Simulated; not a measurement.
```yaml
crystal:
  lattice:
    - [3.12608, 0.00000, 0.00000]
    - [-1.56304, 2.70726, 0.00000]
    - [0.00000, 0.00000, 25.17380]
  atoms:
    - { symbol: Al, position: [0.00000, 0.00000, 0.99941] }
    - { symbol: N, position: [0.00000, 0.00000, 0.07531] }
    - { symbol: Al, position: [0.66667, 0.33333, 0.09924] }
    - { symbol: N, position: [0.66667, 0.33333, 0.17561] }
    - { symbol: Al, position: [0.33333, 0.66667, 0.19997] }
    - { symbol: N, position: [0.33333, 0.66667, 0.27585] }
    - { symbol: Al, position: [0.66667, 0.33333, 0.29976] }
    - { symbol: N, position: [0.66667, 0.33333, 0.37565] }
    - { symbol: Al, position: [0.33333, 0.66667, 0.39959] }
    - { symbol: N, position: [0.33333, 0.66667, 0.47548] }
    - { symbol: Al, position: [0.66667, 0.33333, 0.49941] }
    - { symbol: N, position: [0.66667, 0.33333, 0.57530] }
    - { symbol: Al, position: [0.33333, 0.66667, 0.59924] }
    - { symbol: N, position: [0.33333, 0.66667, 0.67513] }
    - { symbol: Al, position: [0.66667, 0.33333, 0.69907] }
    - { symbol: N, position: [0.66667, 0.33333, 0.77544] }
    - { symbol: Al, position: [0.00000, 0.00000, 0.79980] }
    - { symbol: N, position: [0.00000, 0.00000, 0.87567] }
    - { symbol: Al, position: [0.66667, 0.33333, 0.89959] }
    - { symbol: N, position: [0.66667, 0.33333, 0.97548] }
```

Level of theory: PBE (plane waves to 420 eV, PAW). Spin–orbit coupling is left out; PBE gaps are too small against experiment. Its k-point mesh 9×9×2, Fermi–Dirac width 0.01 eV.

Which polytype is this, and how does it compare with the cubic form?

AlN 10H (hchhhhhchh), stacking ACBCBCBCAC, hexagonality 80 %, space group P3m1 (a stacking that need not occur in nature); -16.7 meV/atom against 3C, layer spacing over a = 0.8053 (ideal 0.8165).
